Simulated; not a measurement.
La$_{3}$Ni$_{2}$O$_{7}$ (space group I4/mmm, No. 139; non-magnetic; the bilayer nickelate in its tetragonal form without octahedral tilts, known under high pressure and relaxed here at zero pressure; at ambient pressure the compound is orthorhombic, with tilted octahedra)

```cif
data_La6Ni4O14
_chemical_formula_sum 'La6 Ni4 O14'
_space_group_name_H-M_alt 'I4/mmm'
_space_group_IT_number 139
_space_group_name_Hall '-I 4 2'
_cell_length_a 3.84304
_cell_length_b 3.84304
_cell_length_c 20.33089
_cell_angle_alpha 90.000
_cell_angle_beta 90.000
_cell_angle_gamma 90.000
loop_
_atom_site_label
_atom_site_type_symbol
_atom_site_symmetry_multiplicity
_atom_site_Wyckoff_symbol
_atom_site_fract_x
_atom_site_fract_y
_atom_site_fract_z
_atom_site_occupancy
La1 La 2 b 0.00000 0.00000 0.50000 1
La2 La 4 e 0.00000 0.00000 0.32137 1
Ni1 Ni 4 e 0.00000 0.00000 0.09664 1
O1 O 8 g 0.00000 0.50000 0.09623 1
O2 O 4 e 0.00000 0.00000 0.20447 1
O3 O 2 a 0.00000 0.00000 0.00000 1
```
(The calculation used a cell of 12 atoms; values per cell refer to that cell.)

The values are results of Kohn–Sham DFT with the PBE functional, run with PAW and 420 eV plane waves, scalar-relativistic without spin-orbit coupling, not measurements. Γ-centred 12×12×12 mesh, Fermi–Dirac width 0.05 eV.

```yaml
volume_per_atom: 12.51 Å³
density: 7.15 g/cm³
band_gap: zero
total_energy: -2867.785 eV/atom (σ→0; compares only within this code and set-up)
```

Whether these cells are dynamically stable was not tested. Seeded moments were not kept for the base. No Hubbard U is applied and the magnetic state is the run's own (La3Ni2O7 non-magnetic); other magnetic orders, such as antiparallel nickel layers or those that need larger cells, were not tried and can change the gap. The final runs are not spin-polarised. An odd electron count without spin: La3Ni2O7.
